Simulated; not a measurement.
The parent structure is Ag2O (space group Pn-3m, No. 224).

```xyz
6
Lattice="4.8124 0.0000 0.0000 0.0000 4.8124 0.0000 0.0000 0.0000 4.8124" Properties=species:S:1:pos:R:3 pbc="T T T"
Ag     3.6093     1.2031     3.6093
Ag     1.2031     3.6093     3.6093
Ag     3.6093     3.6093     1.2031
Ag     1.2031     1.2031     1.2031
O      0.0000     0.0000     0.0000
O      2.4062     2.4062     2.4062
```

Cartesian axes are those of the cell as printed.

Computed with plane-wave PAW DFT at the PBE level (unnamed code 420 eV), no SOC.

For the base:

```
Quantity           Result
---------------  --------
Volume per atom  18.58 Å³
Pressure          0.0 GPa
```

The change: biaxial strain −1.00 %, plane normal [111], relaxed out of plane (Cartesian); in-plane vectors clamped, the third vector and the atoms free.

What does the calculation give for the energy relative to the base, valley order, volume per atom and pressure after the change?

The energy stays essentially unchanged; the valley order (the lowest conduction-band minima on the path, energy above the VBM, named in the base's zone) comes out as a point along [01-1], about 0.1 Å⁻¹ from Γ 0.05 eV; a point along [110], about 0.1 Å⁻¹ from Γ 0.05 eV; a point along [010], about 0.1 Å⁻¹ from Γ 0.06 eV; the volume per atom decreases by 0.022 Å³ to 18.55 Å³; the pressure (mean of the normal stresses, compression positive) remains 0.0 GPa.

Stability against distortions was not tested. No Hubbard U is applied, and correlation can decide whether such a compound is a metal. The final runs are not spin-polarised.
